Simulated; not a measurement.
# GaN: x(Al) = 0.333, 12 atoms, Cm

The parent structure is GaN in the wurtzite structure (space group P6_3mc, No. 186; a = 3.1831 Å, c = 5.1836 Å).

The other end (x = 1) is AlN in the wurtzite structure (space group P6_3mc, No. 186): 10.40 Å³/atom, gap 4.88 eV.

One thing is altered: Al replaces 33.3 % of the Ga, ordered in a cell of 12 atoms (starting symmetry Cm) and fully relaxed.

Method: r2SCAN/PAW, no spin-orbit coupling. Settings: 11×11×5 k-points, 0.05 eV Fermi–Dirac smearing, for the changed cell.

```json
[
 {"quantity": "volume per atom", "base": "11.37 Å³", "changed": "11.05 Å³", "shift": "-0.32 Å³"},
 {"quantity": "band gap", "base": "2.35 eV", "changed": "3.13 eV", "shift": "+0.78 eV"},
 {"quantity": "gap character (in this cell's own zone, which can be folded)", "base": "direct at Γ", "changed": "direct at Γ", "shift": "–"},
 {"quantity": "valence-band top at Γ (three highest levels, from the VBM)", "base": "0.00, 0.00, -0.04 eV", "changed": "0.00, -0.01, -0.06 eV", "shift": "–"},
 {"quantity": "mixing energy", "base": "–", "changed": "+3 meV/atom", "shift": "–"},
 {"quantity": "deviation of the volume from the linear (Vegard-type) interpolation", "base": "–", "changed": "0.0 %", "shift": "–"},
 {"quantity": "bowing parameter b of this ordering, from Eg = [1−x] Eg[0] + x Eg[1] − b x [1−x]", "base": "–", "changed": "0.3 eV", "shift": "–"},
 {"quantity": "mean first-shell distances", "base": "–", "changed": "Ga–N 1.947 Å (end compound: three shorter bonds of 1.946 Å, one of 1.953 Å), Al–N 1.894 Å (end compound: three shorter bonds of 1.888 Å, one of 1.900 Å)", "shift": "–"}
]
```

Each cell is one ordered arrangement of few atoms, which overstates ordering effects compared with a random alloy. Stability against distortions was not tested. Labels are those of the standard path for the cell's own space group.
